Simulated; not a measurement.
The parent structure is MgSe in the rock salt structure (space group Fm-3m, No. 225; a = 5.4498 Å).

One thing is altered: cell and atoms relaxed at a pressure of 1.8 GPa.

Levels (PAW): PBEsol (420 eV, scalar-relativistic without spin-orbit coupling); r2SCAN (500 eV, no spin-orbit coupling); HSE06 (420 eV, spin-orbit coupling left out).

One geometry, relaxed with PBEsol, under each level:

Notes on the quantities. hole mass: degenerate bands, along [100].

```json
[
 {"level": "PBEsol", "band gap": "1.82 eV", "lowest conduction level above the VBM at special points": "X 1.82 eV; Γ 2.68 eV; K 3.03 eV; U 3.03 eV", "electron mass": "0.49 mₑ along k, 0.23 mₑ across (at X)", "hole mass": "0.17, 0.75, 0.75 mₑ (at Γ)", "pressure": "1.80 GPa"},
 {"level": "r2SCAN", "band gap": "[?]", "lowest conduction level above the VBM at special points": "[?]", "electron mass": "[?]", "hole mass": "[?]", "pressure": "[?]"},
 {"level": "HSE06", "band gap": "2.73 eV", "lowest conduction level above the VBM at special points": "X 2.73 eV; Γ 3.81 eV; K 3.99 eV", "electron mass": "–", "hole mass": "–", "pressure": "–"}
]
```

Task: Give the withheld r2SCAN results.

Result: 
- r2SCAN, band gap: 2.55 eV
- r2SCAN, lowest conduction level above the VBM at special points: X 2.55 eV; Γ 3.72 eV; K 3.74 eV; U 3.74 eV
- r2SCAN, electron mass: 0.48 mₑ along k, 0.25 mₑ across (at X)
- r2SCAN, hole mass: 0.21, 0.76, 0.76 mₑ (at Γ)
- r2SCAN, pressure: 2.77 GPa

Single points use the geometry relaxed with PBEsol. Their cutoffs differ, which shifts pressures a little. HSE06 gaps are upper bounds (no full band path). Load acts through the strain it causes; cell and atoms are relaxed under it. Masses are band curvatures over ±0.01 Å⁻¹ around the edge. Along k means along the line from Γ to the band edge. No phonon test of stability was made.
